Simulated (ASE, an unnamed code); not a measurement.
A thermal frame of CoSi2 (fluorite type), cell Co32Si64, begun in the crystal structure [in the CHGNet run: it stayed crystalline; mean temperature 300 K (target 300 K); density 4.91 g/cm³], from MD with the machine-learned potential CHGNet 0.3.0 in ASE at 300 K. Method: r2SCAN (plane waves, PAW; the unnamed code).

- plane-wave cutoff = 500 eV
- k-points = one point, (1/4, 1/4, 1/4)
- Fermi-Dirac width = 0.086 eV
- spin = not polarised; no spin-orbit coupling

A check of the k-sampling: on the last frame of the same run a denser mesh moved the PBE forces by 0.032 eV/Å rms, the static pressure by -0.09 GPa and the free energy by 2 meV/atom. CHGNet's forces on these frames are only 0.47 times the DFT ones, so the atoms are displaced more than DFT's own dynamics would at this temperature.

```xyz
96
Lattice="10.7598 0.0000 0.0000 0.0000 10.7598 0.0000 0.0000 0.0000 10.7598" Properties=species:S:1:pos:R:3:forces:R:3 pbc="T T T"
Co    0.0064    0.0206    0.2904   1.194  -0.309  -0.975
Si    1.4407    4.0420    4.1151   0.086   0.438   1.272
Si    1.4324    1.2522    4.2036   0.086   0.178   0.095
Co    0.1866    2.6250    2.9892  -0.545   0.631  -1.137
Si    1.5265    1.4325    1.4973  -1.097  -0.966   0.322
Si    1.4013    4.0343    1.5875   0.057  -0.311  -0.890
Co    2.7522    0.0585    2.8563   0.857  -0.714  -0.373
Si    4.0916    4.1027    1.2949  -0.142  -0.731   1.211
Si    4.2210    1.2882    1.3368  -0.902   0.345   1.545
Co    2.6140    2.7359    0.1321   1.690  -0.263  -0.220
Si    4.0238    1.3249    4.3225   0.519   0.139  -0.560
Si    3.9693    3.8523    4.1590   1.047   0.492  -0.070
Co    0.0939   -0.0141    5.4356  -0.576  -1.483   0.476
Si    1.3953    4.0363    9.4872  -0.302  -0.041  -0.597
Si    1.3336    1.4263    9.4965  -0.435  -0.132   1.027
Co   -0.0256    2.6638    8.1632  -0.537  -0.118   0.055
Si    1.2531    1.2906    6.9115   0.512   0.347  -0.694
Si    1.3255    4.0621    6.8270   0.057  -0.086   0.147
Co    2.5375    0.0606    8.2760   2.341  -0.461   0.205
Si    4.1514    3.8323    6.8204  -0.493   1.545  -0.124
Si    4.0201    1.3387    6.9595   0.154  -0.173   0.152
Co    2.6128    2.6520    5.5863   0.467  -0.095   0.085
Si    4.1376    1.2892    9.7192  -0.602   0.630  -2.143
Si    3.9337    3.9858    9.5017   0.983   0.568   0.296
Co    0.0610    5.2633    0.0325   0.132   0.958   0.806
Si    1.4083    9.2241    4.1158  -0.363   1.796   0.179
Si    1.4698    6.7534    4.1532  -0.266  -0.548   0.054
Co   -0.0678    8.1255    2.7482   1.061  -1.105   0.465
Si    1.2544    6.5870    1.5579   1.068   0.913  -0.734
Si    1.5483    9.3699    1.5687  -1.050   0.340  -0.995
Co    2.8725    5.3292    2.8199  -1.604   0.197  -0.138
Si    4.0630    9.4814    1.4497   0.028  -0.335  -0.537
Si    4.0712    6.7075    1.5223  -0.144   0.766  -0.737
Co    2.6743    8.0243    0.0109   0.611   0.434   1.750
Si    4.1328    6.6913    4.1067  -0.116   0.308   0.075
Si    4.0375    9.5104    4.2442   0.399  -0.068   0.131
Co    0.0323    5.4807    5.4457   0.807  -0.965  -0.250
Si    1.3222    9.4589    9.5924   0.202   0.035   0.160
Si    1.2437    6.8994    9.6008   0.663  -1.842  -0.514
Co    0.0012    8.0779    8.2022   1.127   0.285   0.071
Si    1.4513    6.6987    6.8415  -0.409   0.437   0.110
Si    1.5778    9.5191    6.7727  -1.507  -0.800   0.279
Co    2.7963    5.3604    8.1090  -0.268  -0.001  -0.219
Si    4.1407    9.3794    6.9774  -0.404   0.610  -0.860
Si    4.1517    6.6452    6.5726  -0.506   0.502   2.180
Co    2.7816    8.1116    5.5148   0.273  -0.420  -0.254
Si    3.9877    6.6581    9.5414   0.704   0.179  -0.003
Si    4.1241    9.3769    9.5095  -0.402  -0.313  -0.018
Co    5.5161   -0.1107    0.0153   0.545   0.280   0.478
Si    6.8514    4.1542    4.1046  -0.511  -0.983  -0.086
Si    6.7115    1.1559    4.1725   0.794   1.830  -0.617
Co    5.5062    2.5731    2.8165  -1.120   0.791   0.264
Si    6.7539    1.5029    1.3894   0.497  -1.492  -0.056
Si    6.7093    4.1088    1.5502   0.806  -0.720  -0.294
Co    8.1819    0.0575    2.5842  -1.050  -0.368   2.160
Si    9.5801    4.0459    1.5076  -0.559  -0.561  -0.471
Si    9.6540    1.3647    1.5467  -0.602   0.971   0.346
Co    8.2482    2.6617    0.2383  -0.507   0.359  -0.866
Si    9.5032    1.3093    4.2420  -0.321  -0.036  -1.264
Si    9.5306    4.0868    3.9573  -0.094  -0.285   1.912
Co    5.5061    0.1062    5.6682  -0.959  -1.373   0.092
Si    6.7839    3.9840    9.6852   0.466   0.403  -0.358
Si    6.9414    1.2442    9.4582  -1.663   1.005   0.725
Co    5.4548    2.8098    8.3049   0.397  -1.611  -0.177
Si    6.7785    1.4535    6.8817   0.351  -0.263   0.012
Si    6.8455    3.9353    6.6851  -0.489   0.672   0.842
Co    8.1007   -0.1204    8.0770   1.729   1.766  -0.949
Si    9.4950    4.0475    6.7969   0.297  -0.718  -1.150
Si    9.4553    1.2742    6.7558  -0.118   0.414   0.272
Co    8.1040    2.6904    5.3291   0.461  -0.350   0.463
Si    9.3250    1.2160    9.5464   1.931   1.014   0.085
Si    9.4250    4.0533    9.4384   0.446  -0.531   1.026
Co    5.5132    5.4422    0.2055  -1.013  -0.286  -0.577
Si    6.7147    9.5139    4.2370   0.250  -1.209  -0.329
Si    6.7791    6.7427    4.1223  -0.210  -0.245   0.285
Co    5.2748    8.2436    2.8265   1.377  -1.156   0.787
Si    6.6595    6.7911    1.5423   1.037   0.135  -0.146
Si    6.7975    9.2884    1.5550   0.025   1.039  -1.167
Co    8.1862    5.3946    2.7752  -0.509   1.079  -0.550
Si    9.3880    9.3314    1.4624   0.410   0.400   0.006
Si    9.4894    6.6628    1.3021  -0.217   0.042   0.921
Co    8.2132    8.0441    0.0571  -1.094  -0.208   0.724
Si    9.5151    6.7508    4.1191  -0.513   0.048   0.039
Si    9.3072    9.4010    4.1609   0.746  -0.155   0.186
Co    5.3784    5.2815    5.4232   0.485  -0.599  -0.332
Si    7.1214    9.4633    9.4576  -3.197  -1.718   1.314
Si    6.7630    6.7228    9.6532   0.162   0.016  -1.410
Co    5.4465    8.0281    8.1213   0.129  -1.003   0.924
Si    6.7553    6.4824    6.8813  -0.300   0.717  -0.032
Si    6.8600    9.2107    6.8340  -0.705   0.888   0.366
Co    8.2193    5.2299    8.0654  -1.549   0.948   1.315
Si    9.5593    9.3069    6.8758  -0.720   0.550  -0.880
Si    9.5415    6.6569    6.8686  -0.188   0.232   0.213
Co    8.0800    7.8420    5.6744   0.523   1.253  -2.322
Si    9.4731    6.7526    9.4951  -0.232  -0.989  -0.304
Si    9.5604    9.4838    9.7139   0.119  -0.788  -1.526
```

The free energy on this k-sampling (the code's own zero, frozen cores included) comes out as -205139.5 eV, the static pressure (no kinetic part) is -3.37 GPa and the rms force component is 0.816 eV/Å. The largest force is 3.86 eV/Å on atom 86.
